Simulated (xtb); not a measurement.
xtb 6.7.1, GFN2-xTB: Rh(hfac)(amdMe)2, 45 atoms. The geometry is a generated start, not checked to be a minimum at this level.

```json
{
  "method": "GFN2-xTB",
  "--acc": "1 (default)",
  "--etemp (K)": "300 (default)",
  "detailed input (--input)": "none: ANC optimiser, Lindh (1995) Hessian, microcycle=20, maxdispl=1.0, hlow=0.01 (default)",
  "basis_functions": "129",
  "valence_electrons": "154"
}
```

Charge 0 and multiplicity 1 are set for this test and not shown to be the ground state.

The structure is relaxed from this start with --opt LEVEL for the levels crude, sloppy, loose, lax, normal, tight, vtight, extreme, once each. Up to the end of the extreme run atoms move by at most 0.74 Å along an axis.

Problem. Which level is enough to come within 5 meV of the tightest end point?

Solution. normal: 31 cycles against 94, ending 1.5 meV above.

```
level    cycles  energy above the extreme run (meV)  gradient norm (eV/Å)
-------  ------  ----------------------------------  --------------------
crude         1                                  18                  0.16
sloppy        1                                  18                  0.16
loose         1                                  18                  0.16
lax          13                                 7.1                 0.093
normal       31                                 1.5                 0.049
tight        44                                0.30                 0.012
vtight       74                               0.045                0.0031
extreme      94                                   —                0.0018
```
